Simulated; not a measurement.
Start from RuP$_{2}$ (space group Pnnm, No. 58; a = 5.1027 Å, b = 5.8686 Å, c = 2.8620 Å).

Structures relaxed with Kohn–Sham DFT with the PBEsol functional, run with PAW and 420 eV plane waves, no spin-orbit coupling.

Base:

Simulated powder pattern, Co Kα, λ = 1.79026 Å (kinematic, ideal powder, no thermal factors, no anomalous dispersion; the 10 strongest lines at most, above 2 %, up to 2θ = 90°):

```
2θ (°)  I/Imax (%)    hkl
------  ----------  -----
26.88          100  (110)
35.52           39  (020)
40.73           19  (011)
42.03           87  (101)
55.41           23  (220)
56.17           42  (121)
58.69           28  (130)
59.23           51  (211)
66.45           25  (310)
67.32           25  (031)
```

Modification: every lattice vector is stretched by 2.48 %, atoms relaxed at fixed cell.

After the change:

Simulated powder pattern, Co Kα, λ = 1.79026 Å (kinematic, ideal powder, no thermal factors, no anomalous dispersion; the 10 strongest lines at most, above 2 %, up to 2θ = 90°):

```csv
2θ (°),d (Å),I/Imax (%),hkl
26.22,3.946,100,(110)
34.64,3.007,39,(020)
39.70,2.636,19,(011)
40.97,2.558,86,(101)
53.96,1.973,23,(220)
54.70,1.948,43,(121)
57.14,1.872,28,(130)
57.66,1.856,52,(211)
64.64,1.674,26,(310)
65.48,1.655,26,(031)
```

The indices refer to the base's conventional cell; one index is shown for lines that coincide.

The cells carry an imposed strain or load. No phonon test of stability was made.
